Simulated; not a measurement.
Input and output of a zone-centre phonon calculation for ReOs2 (I4/mmm, 3 atoms in the cell).

Method of the run: PBE (plane waves, PAW).

```
CELL_PARAMETERS angstrom
     -1.67262     1.67262     4.09382
      1.67262    -1.67262     4.09382
      1.67262     1.67262    -4.09382
ATOMIC_POSITIONS crystal
  Re 0.00000 0.00000 0.00000
  Os 0.33530 0.33530 0.00000
  Os 0.66470 0.66470 0.00000
```

Reference input (self-consistent single point, DFT, PBE, plane waves, default PAW files): basis.ecutwfc = 420 eV; kpoints.mp_grid.grid = 9 9 9; kpoints.mp_grid.shift = 0.5 0.5 0.5; hamiltonian.xc = pbe; hamiltonian.pseudopotentials = {kind: paw} (the program's default PAW files); scf.occupations.method = fermi_dirac; scf.occupations.width = 0.1 eV. This run's input differs from it in these lines:

```diff
@@ -19,6 +19,5 @@
   occupations: { method: fermi_dirac, width: 0.1 }
-output:
-  forces: true
-  eigenvalues: true
-  stress: true
+  convergence: { dr2_threshold: 1.0e-04 eV }
+phonons:
+  method: dfpt
```

The program printed (abridged):

```
SCF iter   1: F=—  HF=-33635.351065 eV  |F-HF|=—  |Δ(HF+E_count)|=         —  Δρ=5.93e-3  dr2=1.70e-2  ethr=1.77e-3  ⟨swp⟩=4.9  Hψ=12412  notcnv=0
all-band conjugate gradients solve this SCF's bands
preconditioner: auto → Kerker (q_TF=auto, 2.740 Å⁻¹)
SCF iter   2: F=—  HF=-33635.351992 eV  |F-HF|=—  |Δ(HF+E_count)|=   9.28e-4  Δρ=3.27e-3  dr2=5.45e-3  ethr=3.61e-5  ⟨swp⟩=1.7  Hψ=4941  notcnv=0
   [... lines left out ...]
SCF iter   4: F=-33635.351861 eV  HF=-33635.351864 eV  |F-HF|=2.62e-6  |Δ(HF+E_count)|=   4.15e-6  Δρ=7.21e-5  dr2=3.92e-6  ethr=1.09e-7  ⟨swp⟩=2.6  Hψ=6045  notcnv=0
iter 5 did not close the SCF: its close was put off for the readings that it lacked (scf_convergence_deferred on its scf_iter line)
SCF iter   5: F=-33635.351863 eV  HF=-33635.351863 eV  |F-HF|=3.31e-8  |Δ(HF+E_count)|=   4.63e-7  Δρ=2.03e-5  dr2=1.36e-7  ethr=8.34e-9  ⟨swp⟩=2.2  Hψ=4893  notcnv=0
SCF iter   6: F=-33635.351863 eV  HF=-33635.351863 eV  |F-HF|=1.62e-9  |Δ(HF+E_count)|=   6.95e-9  Δρ=3.81e-6  dr2=5.48e-9  ethr=2.90e-10  ⟨swp⟩=5.8  Hψ=21019  notcnv=0
SCF 1 converged in 6 iterations: F = -33635.351863 eV  dr2 = 5.48e-9
DFPT response loops at Γ: preconditioner auto → Kerker (q_TF=auto, 2.740 Å⁻¹) (partly filled bands, converged f_vac=0.000) …
Free energy (F): -33635.351863 eV
Internal energy: -33635.185264 eV  (E = F + TS)
E sigma→0 (E₀):  -33635.268564 eV
Entropy (-TS):   -0.166599 eV (-55.533 meV/atom)
Fermi energy:    23.534192 eV
--- Phonons (Γ-DFPT): 4 representative perturbations + reference, on 125 of 729 k-points (Σ response iterations 12) ---
  k mesh reduced under 4 symmetry operations, with k and −k counted as one. Each operation leaves every solved displacement unchanged or reverses it
  ASR residual: 2.460e-3 → 0.000e0 eV/Å²; symmetrization residual: 4.835e-7 eV/Å²
  ASR residual per site (eV/Å²): 2.46e-3 1.46e-3 1.46e-3
  Γ frequencies (cm⁻¹): 0.00 0.00 0.00 8.90 8.90 47.32 47.32 149.89 167.54
  non-analytic LO–TO correction: not included (Born effective charges unavailable; polar crystals: no LO–TO splitting at Γ)
```

The run converged in 6 iterations.  The full log also holds: “iter 4 did not close the SCF: its close was put off for the readings that it lacked (scf_convergence_deferred on its scf_iter line)”. The full log also holds: “iter 5 did not close the SCF: its close was put off for the readings that it lacked (scf_convergence_deferred on its scf_iter line)”.

Summary of the result:
- Free energy E − TS (on the zero of these files): -33635.3519 eV
- Fermi level (on the code's own zero): 23.53 eV
- Zone-centre frequencies (cm⁻¹; negative means imaginary): 0, 0, 0, 9, 9, 47, 47, 150, 168

The starting cell was generated: these elements placed on a structure prototype, without a prior relaxation; it need not be a known phase or ordering of this composition. Spin polarisation is off.

Cost on one core of a shared machine: roughly 70 s.

Keys are those of the program.
